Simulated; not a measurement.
```yaml
crystal:
  lattice:
    - [0.00004, 5.78879, 5.78877]
    - [5.82942, 0.03380, 5.75500]
    - [5.82946, 5.75503, 0.03379]
  atoms:
    - { symbol: Ge, position: [0.99620, 0.00428, 0.00421] }
    - { symbol: Al, position: [0.98501, 0.00190, 0.50175] }
    - { symbol: Al, position: [0.98501, 0.50181, 0.00186] }
    - { symbol: Ge, position: [0.99621, 0.50428, 0.50422] }
    - { symbol: Al, position: [0.50562, 0.99488, 0.99477] }
    - { symbol: Al, position: [0.51224, 0.00191, 0.50174] }
    - { symbol: Al, position: [0.51225, 0.50182, 0.00186] }
    - { symbol: Al, position: [0.50544, 0.49505, 0.49499] }
    - { symbol: As, position: [0.13215, 0.12604, 0.12598] }
    - { symbol: As, position: [0.13077, 0.11971, 0.61965] }
    - { symbol: As, position: [0.13078, 0.61972, 0.11965] }
    - { symbol: As, position: [0.13199, 0.62612, 0.62608] }
    - { symbol: As, position: [0.61671, 0.12605, 0.12597] }
    - { symbol: Ge, position: [0.62397, 0.12662, 0.62633] }
    - { symbol: Ge, position: [0.62397, 0.62644, 0.12656] }
    - { symbol: As, position: [0.61672, 0.62613, 0.62608] }
```

The mixing enthalpy is taken against zinc blende AlAs (weight 0.75) and diamond-type Ge (weight 0.25), relaxed in the same cell and mesh.

Methods: PBE (plane waves to 420 eV, PAW); PBE with spin-orbit coupling (plane waves to 420 eV, PAW). Geometries and values that name no level are of the first. Values not marked SOC have no spin–orbit coupling; PBE gaps are too small against experiment. Its k-point mesh 4×4×4, Fermi–Dirac width 0.01 eV.

Give the composition and order of this alloy cell, and its volume, bond lengths, mixing enthalpy and gap.

A 16-atom cell of (Al,Ge)(As,Ge) started in the zinc blende structure, site fractions Al 0.750, Ge 0.250, As 0.750, Ge 0.250, short-range order -0.11 among the nearest mixed sites of the first mixed sublattice (0 is random, a negative value favours unlike neighbours), space group Amm2 at the end, reached from a start without symmetry. The small repeated cell makes this an ordered arrangement, not a random alloy.
```
Quantity                                                                                           Value
----------------------------------------------------------  --------------------------------------------
volume per atom                                                                                 24.13 Å³
Al–As bonds (within 1.22 times the sum of covalent radii)   2.518 Å on average, from 2.504 to 2.558 (16)
As–Ge bonds (within 1.22 times the sum of covalent radii)    2.551 Å on average, from 2.543 to 2.560 (8)
Al–Ge bonds (within 1.22 times the sum of covalent radii)    2.435 Å on average, from 2.420 to 2.449 (8)
mixing enthalpy per site of the first mixed sublattice                                           376 meV
departure of the mean lattice parameter from Vegard's line                                        +0.7 %
PBE gap over the mesh and listed points off it                                       closed or nearly so
PBE+SOC gap over the mesh and listed points off it                                   closed or nearly so
```
